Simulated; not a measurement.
## PbSe: response to strain

The parent structure is PbSe in the rock salt structure (space group Fm-3m, No. 225; a = 6.2178 Å). Axes: x, y, z lie along the cube axes.

Strains are applied to the cell and any free atomic positions relax; under biaxial strain the out-of-plane vector relaxes too.

Computed with PBE, PAW, 420 eV (no spin-orbit coupling).

```csv
change,ratio −ε⊥/ε∥,gap character,hole mass
base,–,–,"0.18 mₑ along k, 0.11 mₑ across (at L)"
"biaxial strain −2.50 %, plane normal [111], relaxed out of plane",–,–,–
"biaxial strain −2.08 %, plane normal [111], relaxed out of plane",1.00,"indirect, T → L","0.13 mₑ along k, 0.11 mₑ across (at L)"
"biaxial strain −1.25 %, plane normal [111], relaxed out of plane",1.00,"indirect, T → L","0.15 mₑ along k, 0.11 mₑ across (at L)"
"biaxial strain −0.83 %, plane normal [111], relaxed out of plane",–,"indirect, T → L",(withheld)
"biaxial strain −0.42 %, plane normal [111], relaxed out of plane",–,"indirect, T → L","0.17 mₑ along k, 0.11 mₑ across (at L)"
"biaxial strain +0.83 %, plane normal [111], relaxed out of plane",–,"indirect, L → T","0.19 mₑ along k, 0.12 mₑ across (at L)"
"biaxial strain +1.25 %, plane normal [111], relaxed out of plane",1.02,"indirect, L → T","0.19 mₑ along k, 0.12 mₑ across (at L)"
"biaxial strain +1.67 %, plane normal [111], relaxed out of plane",1.02,"indirect, L → T","0.19 mₑ along k, 0.12 mₑ across (at L)"
"biaxial strain +2.50 %, plane normal [111], relaxed out of plane",1.02,"indirect, L → T",–
```

**Question.** Fill in the withheld entry from the trend.

**Answer.** 
- biaxial strain −0.83 %, plane normal [111], relaxed out of plane, hole mass: 0.16 mₑ along k, 0.11 mₑ across (at L)

With Pb present, leaving out spin-orbit coupling can change the band edges. Masses are band curvatures over ±0.01 Å⁻¹ around the edge. Along k means along the line from Γ to the band edge. Stability against distortions was not tested. All final runs are without spin polarisation. In the gap column, k-point labels follow each strained cell's own Brillouin zone, where the parent's L points split into T (along the plane normal) and L (the other three). Hole masses are taken at the valence band edge and keep the parent's label L for both.
